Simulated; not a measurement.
# ZrSe2: response to strain

Consider ZrSe2 in the CdI2 type structure (space group P-3m1, No. 164; layered, stacked along the Cartesian z axis; relaxed with 0.1 eV smearing).

```xyz
3
Lattice="3.6598 0.0000 0.0000 -1.8299 3.1695 0.0000 0.0000 0.0000 5.8412" Properties=species:S:1:pos:R:3 pbc="T T T"
Zr     0.0000     0.0000     0.0000
Se     0.0000     2.1130     1.6084
Se     1.8299     1.0565     4.2329
```

Cartesian axes are those of the cell as printed.

Strains are applied to the cell and any free atomic positions relax.

Calculations: PBEsol-D3(BJ), PAW, 420 eV (no spin-orbit coupling).

Notes on the quantities. energy relative to the base: free energy F.

| uniaxial strain ε_zz (%) | energy relative to the base (meV/atom) |
|---|---|
| -3 | 6.1 |
| -2.5 | 4.1 |
| -2 | ? |
| -1.5 | 1.4 |
| -1 | 0.6 |
| -0.5 | 0.1 |
| 0 | 0.0 |

Problem. Fit ΔE = Aε² + Bε³ (ε in %) to the rows shown and predict the withheld row.

Solution. Least squares on the printed values gives A = 0.556 and B = -0.041 meV/atom (largest residual 0.0 meV/atom); this predicts 2.5 meV/atom, and the run gives 2.6 meV/atom, in agreement.

No phonon test of stability was made. The final runs are not spin-polarised. At this level the unstrained crystal is a semimetal, its bands overlapping by 0.39 eV, and its cell is smaller than the measured one; real ZrSe2 is a semiconductor, so its stiffness along z may differ.
